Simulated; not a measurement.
Consider C in the diamond structure (space group Fd-3m, No. 227; a = 3.5716 Å). Axes: x, y, z lie along the cube axes.

The values are results of Kohn–Sham DFT with the PBE functional, run with PAW and 420 eV plane waves, no spin-orbit coupling, not measurements.

One thing is altered: a pure shear with ε_xy = ε_yx = 0.0086, atoms relaxed at fixed cell.

**Question.** Predict the stress tensor and what it implies for the stiffness.

**Answer.** Stress of the strained cell less that of the base (GPa, compression positive):
```
   0.20   -9.59    0.00
  -9.59    0.20    0.00
   0.00    0.00    0.02
```

Then −Δσ/γ with γ = 2ε = 0.0172 gives relaxed-ion elastic constants: C66 ≈ 558 GPa.

No phonon test of stability was made.
